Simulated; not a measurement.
The reference is Ni in the fcc (Cu type) structure (space group Fm-3m, No. 225; a = 3.521 Å; ferromagnetic; relaxed with 0.1 eV smearing). Axes: x, y, z lie along the cube axes.

(Cell as relaxed with PBE.)

Levels (PAW): PBE (420 eV, spin-orbit coupling left out); r2SCAN (500 eV, no spin-orbit coupling).

Each level relaxes its own structure.

```json
[
 {"base": "volume per atom", "PBE": "10.91 Å³", "r2SCAN": "10.53 Å³"},
 {"base": "lattice parameter a", "PBE": "3.521 Å", "r2SCAN": "3.479 Å"},
 {"base": "band gap", "PBE": "zero", "r2SCAN": "zero"},
 {"base": "largest site moment", "PBE": "0.67 μB", "r2SCAN": "0.79 μB"}
]
```

Now apply this change: a pure shear with ε_yz = ε_zy = 0.0080, atoms relaxed at fixed cell.

```tsv
quantity	PBE	r2SCAN
shortest interatomic distance	2.470 Å	2.440 Å
largest site moment	0.67 μB	0.8 μB
pressure (mean of the normal stresses, compression positive)	0.1 GPa	0.1 GPa
```

PBE's shortest interatomic distance lies 0.0293 Å above r2SCAN's (1.2 %); PBE's largest site moment lies 0.13 μB below r2SCAN's; the two agree on the pressure. Neither level is exact; r2SCAN is the comparison here, not a measurement.

Only ferromagnetic order was run, which is that of real nickel. The cells carry an imposed strain or load. No phonon test of stability was made.
